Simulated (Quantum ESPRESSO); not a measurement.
**Input and output of a self-consistent single point for Cu (Fm-3m, 1 atom in the cell) (Quantum ESPRESSO)**

Computed with PBE, SSSP 1.1.2 precision (PBE) pseudopotentials (plane waves; Quantum ESPRESSO).

Input as run:

```fortran
&control
 calculation = 'scf',
 prefix = 'scf',
 outdir = './out',
 pseudo_dir = './',
 verbosity = 'high',
 tprnfor = .true.,
 tstress = .true.,
/
&system
 ibrav = 2,
 celldm(1) = 6.827965992,
 nat = 1,
 ntyp = 1,
 ecutwfc = 75,
 occupations = 'smearing',
 smearing = 'fermi-dirac',
 degauss = 0.0099958,
/
&electrons
 conv_thr = 1.0d-10,
 mixing_beta = 0.3,
/
ATOMIC_SPECIES
Cu    63.5460  Cu_ONCV_PBE-1.0.oncvpsp.upf
ATOMIC_POSITIONS bohr
Cu    0.000000000    0.000000000    0.000000000
K_POINTS automatic
16 16 16  0 0 0
```

Output, abridged:

```
     G-vector sticks info
     --------------------
     sticks:   dense  smooth     PW     G-vecs:    dense   smooth      PW
     Sum         475     475    163                 6879     6879    1291

     bravais-lattice index     =            2
     lattice parameter (alat)  =       6.8280  a.u.
     unit-cell volume          =      79.5819 (a.u.)^3
     number of atoms/cell      =            1
     number of atomic types    =            1
     number of electrons       =        19.00
     number of Kohn-Sham states=           14
     kinetic-energy cutoff     =      75.0000  Ry
     charge density cutoff     =     300.0000  Ry
     scf convergence threshold =      1.0E-10
     mixing beta               =       0.3000
     number of iterations used =            8  plain     mixing
     Exchange-correlation= PBE
                           (   1   4   3   4   0   0   0)

     crystal axes: (cart. coord. in units of alat)
               a(1) = (  -0.500000   0.000000   0.500000 )
               a(2) = (   0.000000   0.500000   0.500000 )
               a(3) = (  -0.500000   0.500000   0.000000 )

     reciprocal axes: (cart. coord. in units 2 pi/alat)
               b(1) = ( -1.000000 -1.000000  1.000000 )
               b(2) = (  1.000000  1.000000  1.000000 )
               b(3) = ( -1.000000  1.000000 -1.000000 )

     ./Cu_ONCV_PBE-1.0.oncvpsp.upf
     Pseudo is Norm-conserving, Zval = 19.0
     Using radial grid of 1340 points,  6 beta functions with:

     atomic species   valence    mass     pseudopotential
     Cu               19.00    63.54600     Cu( 1.00)

     48 Sym. Ops., with inversion, found

     point group O_h (m-3m)
     there are 10 classes
   Cartesian axes

     site n.     atom                  positions (alat units)
         1        Cu     tau(   1) = (   0.0000000   0.0000000   0.0000000  )

   Crystallographic axes

     site n.     atom                  positions (cryst. coord.)
         1        Cu     tau(   1) = (  0.0000000  0.0000000  0.0000000  )

     number of k points=   145  Fermi-Dirac smearing, width (Ry)=  0.0100
                       cart. coord. in units 2pi/alat
        k(    1) = (   0.0000000   0.0000000   0.0000000), wk =   0.0004883
        k(    2) = (  -0.0625000   0.0625000  -0.0625000), wk =   0.0039062
        k(    3) = (  -0.1250000   0.1250000  -0.1250000), wk =   0.0039062
   [... 142 lines left out ...]

     Dense  grid:     6879 G-vectors     FFT dimensions: (  27,  27,  27)

     Initial potential from superposition of free atoms

     starting charge      18.9998, renormalised to      19.0000

     Self-consistent Calculation

     iteration #  1     ecut=    75.00 Ry     beta= 0.30
     Davidson diagonalization with overlap

---- Real-time Memory Report at c_bands before calling an iterative solver
            69 MiB given to the printing process from OS
            38 MiB allocation reported by mallinfo(arena+hblkhd)
------------------
     ethr =  1.00E-02,  avg # of iterations =  3.5

     Threshold (ethr) on eigenvalues was too large:
     Diagonalizing with lowered threshold

     Davidson diagonalization with overlap

---- Real-time Memory Report at c_bands before calling an iterative solver
            71 MiB given to the printing process from OS
            39 MiB allocation reported by mallinfo(arena+hblkhd)
------------------
     ethr =  9.74E-05,  avg # of iterations =  1.7

     total energy              =    -365.15592833 Ry
     estimated scf accuracy    <       0.01824853 Ry

     iteration #  2     ecut=    75.00 Ry     beta= 0.30
     Davidson diagonalization with overlap

---- Real-time Memory Report at c_bands before calling an iterative solver
            73 MiB given to the printing process from OS
            40 MiB allocation reported by mallinfo(arena+hblkhd)
------------------
     ethr =  9.60E-05,  avg # of iterations =  1.5

     total energy              =    -365.15874181 Ry
     estimated scf accuracy    <       0.00069926 Ry

     iteration #  3     ecut=    75.00 Ry     beta= 0.30
     Davidson diagonalization with overlap

---- Real-time Memory Report at c_bands before calling an iterative solver
            73 MiB given to the printing process from OS
            41 MiB allocation reported by mallinfo(arena+hblkhd)
------------------
     ethr =  3.68E-06,  avg # of iterations =  2.3

     total energy              =    -365.15863717 Ry
     estimated scf accuracy    <       0.00034944 Ry

   [... 4 blocks of this kind left out ...]

     iteration #  8     ecut=    75.00 Ry     beta= 0.30
     Davidson diagonalization with overlap

---- Real-time Memory Report at c_bands before calling an iterative solver
            73 MiB given to the printing process from OS
            42 MiB allocation reported by mallinfo(arena+hblkhd)
------------------
     ethr =  2.43E-10,  avg # of iterations =  1.0

     total energy              =    -365.15867636 Ry
     estimated scf accuracy    <          1.1E-09 Ry

     iteration #  9     ecut=    75.00 Ry     beta= 0.30
     Davidson diagonalization with overlap

---- Real-time Memory Report at c_bands before calling an iterative solver
            73 MiB given to the printing process from OS
            42 MiB allocation reported by mallinfo(arena+hblkhd)
------------------
     ethr =  5.97E-12,  avg # of iterations =  2.1

     End of self-consistent calculation

          k = 0.0000 0.0000 0.0000 (   893 PWs)   bands (ev):

   -95.0113 -52.3179 -52.3179 -52.3179   8.2429  14.5869  14.5869  14.5869
    15.4255  15.4255  40.4739  43.0061  43.0061  43.0061

     occupation numbers
     1.0000   1.0000   1.0000   1.0000   1.0000   1.0000   1.0000   1.0000
     1.0000   1.0000   0.0000   0.0000   0.0000   0.0000

          k =-0.0625 0.0625-0.0625 (   887 PWs)   bands (ev):

   -95.0108 -52.3220 -52.3185 -52.3185   8.3856  14.5568  14.6141  14.6141
    15.4150  15.4150  39.5061  41.5183  42.5198  42.5198

     occupation numbers
     1.0000   1.0000   1.0000   1.0000   1.0000   1.0000   1.0000   1.0000
     1.0000   1.0000   0.0000   0.0000   0.0000   0.0000

   [... 143 blocks of this kind left out ...]

     the Fermi energy is    17.6195 ev

!    total energy              =    -365.15867636 Ry
     estimated scf accuracy    <          1.2E-11 Ry
     smearing contrib. (-TS)   =      -0.00135652 Ry
     internal energy E=F+TS    =    -365.15731983 Ry

     The total energy is F=E-TS. E is the sum of the following terms:
     one-electron contribution =    -195.99314317 Ry
     hartree contribution      =     108.10687593 Ry
     xc contribution           =     -34.86574321 Ry
     ewald contribution        =    -242.40530938 Ry

     convergence has been achieved in   9 iterations

     Forces acting on atoms (cartesian axes, Ry/au):

     atom    1 type  1   force =     0.00000000    0.00000000    0.00000000

     Total force =     0.000000     Total SCF correction =     0.000000

          total   stress  (Ry/bohr**3)                   (kbar)     P=       -4.91
  -0.00003335   0.00000000   0.00000000           -4.91        0.00        0.00
   0.00000000  -0.00003335  -0.00000000            0.00       -4.91       -0.00
   0.00000000  -0.00000000  -0.00003335            0.00       -0.00       -4.91

   JOB DONE.
```

The run converged in 9 iterations. The stress is not converged with the plane-wave cutoff at 75 Ry: this cell is slightly smaller than PBE's equilibrium cell for Cu, so the pressure should be positive, and the small negative value printed does not mean that the cell is stretched.

The starting cell comes from a database of computed structures (which also holds hypothetical and non-ambient phases and stackings), without a prior relaxation at this level. Its lattice was rescaled by a random factor within 2.5 % of one. Spin polarisation is off.

Cost on one core of a shared machine: roughly 40 s.
